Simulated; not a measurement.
Start from Sc in the hcp (Mg type) structure (space group P6_3/mmc, No. 194; a = 3.3194 Å, c = 5.1664 Å). Axes: x lies along a and z along c of the hexagonal cell.

Level of theory: plane-wave PAW DFT at the PBE level (unnamed code 420 eV), spin-orbit coupling left out.

Before the change:

The shortest interatomic distance is 3.216 Å and the pressure is 0.0 GPa. The band gap is zero.

Now apply this change: tensor shear ε_yz = +3.97 % (engineering shear γ = 0.0794); the atoms relax in the strained cell.

### Question
How does this affect the energy relative to the base?

### Answer
The energy rises by 14 meV/atom.

### Question
Estimate the effect on the shortest interatomic distance.

### Answer
The shortest interatomic distance falls by 0.1099 Å (3.216 Å → 3.107 Å).

### Question
Predict the new pressure.

### Answer
The pressure (mean of the normal stresses, compression positive) stays essentially unchanged (0.0 GPa against 0.1 GPa).

### Question
What does the calculation give for the largest internal atomic displacement after the change?

### Answer
The largest internal atomic displacement amounts to 0.013 Å.

### Question
What does the calculation give for the band gap after the change?

### Answer
The band gap is still zero.

Without a gap, meshes like the base's 16×16×9 leave anisotropic stresses uncertain by several tenths of a GPa, and small strain energies with them. Stability against distortions was not tested. The final runs are not spin-polarised.
